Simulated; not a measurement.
Response to strain in AlN

The reference is AlN in the zinc blende structure (space group F-43m, No. 216).

```
AlN
1.0
    0.00000     2.20159     2.20159
    2.20159     0.00000     2.20159
    2.20159     2.20159     0.00000
Al N
1 1
Direct
  0.00000   0.00000   0.00000
  0.25000   0.25000   0.25000
```

Cartesian axes are those of the cell as printed.

Strains are applied to the cell and any free atomic positions relax.

Level of theory: PBE (PAW, no spin-orbit coupling).

Candidates:
(a) uniaxial strain ε_zz = −1.00 %
(b) uniaxial strain ε_zz = −0.50 %
(c) uniaxial strain ε_zz = +1.50 %
(d) uniaxial strain ε_zz = +2.50 %
(e) uniaxial strain ε_zz = −1.50 %

Base values:

The smallest direct gap is 3.98 eV.

Task: Order them by smallest direct gap, lowest first.

Result: (d) uniaxial strain ε_zz = +2.50 % (3.72 eV), (c) uniaxial strain ε_zz = +1.50 % (3.82 eV), (b) uniaxial strain ε_zz = −0.50 % (4.01 eV), (a) uniaxial strain ε_zz = −1.00 % (4.04 eV), (e) uniaxial strain ε_zz = −1.50 % (4.07 eV)

No phonon test of stability was made. This is not the structure that AlN has at room temperature and ambient pressure.
